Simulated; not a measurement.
**What ↑↑↑↓↓↓↑↓ start, q = (1/2, 0, 1/2), 16 atoms does to CrN**

The parent structure is CrN (space group Pmmn, No. 59; a = 2.965 Å, b = 4.013 Å, c = 2.811 Å; antiferromagnetic (moments cancel)).

One thing is altered: the moments start antiparallel in the pattern ↑↑↑↓↓↓↑↓ in a 16-atom cell (cell doubled with q = (1/2, 0, 1/2) in the reciprocal basis of the base), and the cell is relaxed again.

The values are results of plane-wave PAW DFT at the PBEsol level (unnamed code 420 eV), spin-orbit coupling left out, not measurements. k-mesh 15×11×8 (Γ-centred); smearing 0.05 eV (Fermi–Dirac).

The volume per atom stays 8.36 Å³ and the shortest interatomic distance remains 2.019 Å. The energy is the parent's (to 0.01 eV) and the band gap is still zero. The starting pattern is not kept: the run falls back to the parent's antiferromagnetic order (moments cancel), and the largest site moment remains 1.9 μB. Nothing changes because the final state is the same, so this gives no energy for the ↑↑↑↓↓↓↑↓ order itself.

Final structure, reduced to the parent's 8-atom magnetic cell (c doubled; Cr moments ↑↑↓↓ in the order listed), to which the k-mesh above refers:

```
CrN
1.0
    2.96526     0.00000     0.00000
    0.00000     4.01346     0.00000
    0.00000     0.00000     5.62258
Cr N
4 4
Direct
  0.50000   0.50000   0.84931
  0.00000   0.00000   0.15069
  0.50000   0.50000   0.34931
  0.00000   0.00000   0.65069
  0.00000   0.50000   0.10543
  0.50000   0.00000   0.89457
  0.50000   0.00000   0.39457
  0.00000   0.50000   0.60543
```

Cost of the whole job for the changed cell (relaxation, final SCF and bands): around 40 core-minutes (rough).

The magnetic state is the one reached from the starting moments; the real material's order can differ, and small cells can't hold many antiferromagnetic ones. The k-mesh was thinned below the usual density for a cell of low symmetry. Whether these cells are dynamically stable was not tested. The base did not keep its starting order either: it was started ferromagnetic and ended antiferromagnetic. Another magnetic solution may exist.
